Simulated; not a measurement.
Troubleshooting the program: a failed run on Be5Au (F-43m, 6 atoms in the cell). The aim is a self-consistent single point with DFT, RPBE, plane waves, default PAW files made with PBE.

Cell that was meant: a = 4.3599 Å, b = 4.3599 Å, c = 4.3599 Å, α = 60.00°, β = 60.00°, γ = 60.00°.

Part of the input:

Input:
```yaml
  xc: rpbe
  pseudopotentials: { kind: paw }
scf:
  occupations: { method: fermi, width: 0.1 }
output:
  forces: true
  eigenvalues: true
```

Output, abridged:

```
Error: YAML parse error: error: line 22 column 26: unknown occupation method `fermi` (expected fermi_dirac | gaussian | methfessel_paxton | cold | fixed | tetrahedron | tetrahedron_uncorrected | explicit)
  --> <input>:22:26
   |
20 |   pseudopotentials: { kind: paw }
21 | scf:
22 |   occupations: { method: fermi, width: 0.1 }
   |                          ^ unknown occupation method `fermi` (expected fermi_dirac | gaussian | methfessel_paxton | cold | fixed | tetrahedron | [...]
23 | output:
24 |   forces: true
   |
```

**Question.** From the messages shown, name the fault and mend the input.

**Answer.** The fault is a value that the program does not know. The key takes a closed list of words, and names differ between codes. To fix it, use one of the words that the key accepts. The program stopped before any SCF iteration.

The sound input it was made from differs as follows (other fixes are possible):
```diff
-  occupations: { method: fermi, width: 0.1 }
+  occupations: { method: cold, width: 0.1 }
```

With that input, the run converged in 5 iterations: free energy E − TS (on the zero of these files) -13632.3777 eV; Fermi level (on the code's own zero) 12.26 eV; pressure -0.44 GPa; largest force (vector length) 0.069 eV/Å (DFT, RPBE, plane waves, default PAW files made with PBE).

On the sound input: the starting cell comes from a database of published, mostly measured structures (it also holds non-ambient and calculated ones), without a prior relaxation at this level. Its lattice was rescaled by a random factor within 2.5 % of one. The program's pressure includes its estimate of the finite-basis (Pulay) stress.
